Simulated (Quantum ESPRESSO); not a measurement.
Checking a run of Quantum ESPRESSO on K2CuF4 (I4/mmm, 7 atoms in the cell). The aim is a self-consistent single point with DFT, PBEsol, plane waves, GBRV 1.5 ultrasoft (PBESOL) pseudopotentials.

Input:

```fortran
&CONTROL
    calculation = 'scf'
    outdir = './tmp'
    pseudo_dir = './'
    tprnfor = .true.
    tstress = .true.
/
&SYSTEM
    ibrav = 0
    nat = 7
    ntyp = 3
    ecutwfc = 50
    ecutrho = 400
    occupations = 'smearing'
    smearing = 'marzari-vanderbilt'
    degauss = 0.0099958
/
&ELECTRONS
    conv_thr = 1.0d-9
    mixing_beta = 0.4
/
ATOMIC_SPECIES
F     18.9984  f_pbesol_v1.4.uspp.F.UPF
K     39.0983  k_pbesol_v1.4.uspp.F.UPF
Cu    63.5460  cu_pbesol_v1.2.uspp.F.UPF
ATOMIC_POSITIONS {crystal}
F     0.000000000    0.500000000    0.500000000
F     0.500000000    0.000000000    0.500000000
K     0.360000000    0.360000000    0.000000000
K     0.640000000    0.640000000    0.000000000
Cu    0.000000000    0.000000000    0.000000000
F     0.150000000    0.150000000    0.000000000
F     0.850000000    0.850000000    0.000000000
K_POINTS {automatic}
7 7 7  0 0 0
CELL_PARAMETERS {angstrom}
  -2.073500000     2.073500000     6.365000000
   2.073500000    -2.073500000     6.365000000
   2.073500000     2.073500000    -6.365000000
```

Log, with long lists cut:

```
     Message from routine setup:
     using ibrav=0 with symmetry is DISCOURAGED, use correct ibrav instead
     G-vector sticks info
     --------------------
     sticks:   dense  smooth     PW     G-vecs:    dense   smooth      PW
   [... lines left out ...]
         2        F      tau(   2) = (   0.0000000   0.2958762   0.0000000  )
         3        K      tau(   3) = (   0.0000000   0.0000000   0.6539386  )
         4        K      tau(   4) = (   0.0000000   0.0000000   1.1625575  )
         5        Cu     tau(   5) = (   0.0000000   0.0000000   0.0000000  )
         6        F      tau(   6) = (   0.0000000   0.0000000   0.2724744  )
         7        F      tau(   7) = (   0.0000000   0.0000000   1.5440217  )

     number of k points=    40  Marzari-Vanderbilt smearing, width (Ry)=  0.0100
                       cart. coord. in units 2pi/alat
        k(    1) = (   0.0000000   0.0000000   0.0000000), wk =   0.0058309
        k(    2) = (   0.2414137   0.2414137   0.0000000), wk =   0.0233236
        k(    3) = (   0.4828273   0.4828273   0.0000000), wk =   0.0233236
   [... 37 lines left out ...]

     Dense  grid:    99617 G-vectors     FFT dimensions: (  90,  90,  90)

     Smooth grid:    35247 G-vectors     FFT dimensions: (  60,  60,  60)

     Initial potential from superposition of free atoms

     starting charge      62.9927, renormalised to      65.0000
     Self-consistent Calculation

     iteration #  1     ecut=    50.00 Ry     beta= 0.40

     Threshold (ethr) on eigenvalues was too large:
     Diagonalizing with lowered threshold

     total energy              =    -711.77412496 Ry
     estimated scf accuracy    <       0.61603086 Ry

     iteration #  2     ecut=    50.00 Ry     beta= 0.40

     total energy              =    -711.87776138 Ry
     estimated scf accuracy    <       0.33780073 Ry

     iteration #  3     ecut=    50.00 Ry     beta= 0.40

     total energy              =    -711.93256810 Ry
     estimated scf accuracy    <       0.01808373 Ry

   [... 8 blocks of this kind left out ...]

     iteration # 12     ecut=    50.00 Ry     beta= 0.40

     total energy              =    -711.93683872 Ry
     estimated scf accuracy    <       0.00000001 Ry

     iteration # 13     ecut=    50.00 Ry     beta= 0.40
     End of self-consistent calculation

     the Fermi energy is     5.0437 ev

!    total energy              =    -711.93683873 Ry
     estimated scf accuracy    <          4.3E-10 Ry
     smearing contrib. (-TS)   =       0.00011247 Ry
     internal energy E=F+TS    =    -711.93695120 Ry

     convergence has been achieved in  13 iterations

     Forces acting on atoms (cartesian axes, Ry/au):

     atom    1 type  1   force =    -0.00000000   -0.00000000   -0.00000000
     atom    2 type  1   force =     0.00000000    0.00000000    0.00000000
     atom    3 type  2   force =     0.00000000    0.00000000   -0.00056670
     atom    4 type  2   force =    -0.00000000    0.00000000    0.00056670
   [... lines left out ...]

     Total force =     0.018969     Total SCF correction =     0.000027

          total   stress  (Ry/bohr**3)                   (kbar)     P=      -10.80
  -0.00012214  -0.00000000  -0.00000000          -17.97       -0.00       -0.00
  -0.00000000  -0.00012214  -0.00000000           -0.00      -17.97       -0.00
  -0.00000000  -0.00000000   0.00002399           -0.00       -0.00        3.53

   JOB DONE.
```

Question: Can these results be used? Check the input.

Answer: The run is not sound. The fault is the precision of the positions, which are typed to 2 decimals. The rounding keeps the I4/mmm symmetry and the k-points here, but it shifts the K atoms and two of the F atoms along the c axis, and that changes the energy, forces and stress. To fix it, type the positions with all the digits of the source structure. The run converged in 13 iterations without an error; against the sound input the free energy rises by 1.2 meV/atom, the pressure goes from -1.83 to -1.08 GPa and the largest force goes from 0.127 to 0.345 eV/Å.

An input that runs soundly differs in these lines (not the only fix; some lines may just follow from the change or write a value another way):
```diff
-K     0.360000000    0.360000000    0.000000000
-K     0.640000000    0.640000000    0.000000000
+K     0.356900000    0.356900000    0.000000000
+K     0.643100000    0.643100000    0.000000000
-F     0.150000000    0.150000000    0.000000000
-F     0.850000000    0.850000000    0.000000000
+F     0.152300000    0.152300000    0.000000000
+F     0.847700000    0.847700000    0.000000000
```

With that input, the run converged in 13 iterations: free energy E − TS -9686.4024 eV; Fermi level (on the code's own zero) 4.93 eV; pressure -1.83 GPa; largest force (vector length) 0.127 eV/Å (DFT, PBEsol, plane waves, GBRV 1.5 ultrasoft (PBESOL) pseudopotentials).

On the sound input: the starting cell comes from a database of published, mostly measured structures (it also holds non-ambient and calculated ones), without a prior relaxation at this level. Spin polarisation is off; with an odd number of electrons in the cell that forces a metal, and a magnetic state may lie lower.
